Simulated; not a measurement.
The parent structure is GaP in the zinc blende structure (space group F-43m, No. 216; a = 5.439 Å). Axes: x, y, z lie along the cube axes.

The values are results of PBEsol/PAW, no spin-orbit coupling, not measurements.

One thing is altered: biaxial strain +2.50 %, plane normal [111], relaxed out of plane (Cartesian); in-plane vectors clamped, the third vector and the atoms free.

What does the calculation give for the hole mass after the change?

The hole mass comes out as 0.079 mₑ out of plane, 0.85 mₑ in plane (at Γ).

Estimate the effect on the energy relative to the base.

The energy goes up by 15 meV/atom.

What does the calculation give for the ratio −ε⊥/ε∥ after the change?

The ratio −ε⊥/ε∥ is 0.43.

Effective masses come from finite differences of ±0.01 Å⁻¹. Gaps are Kohn–Sham eigenvalue differences; semilocal functionals usually give less than the measured gap. No phonon test of stability was made.
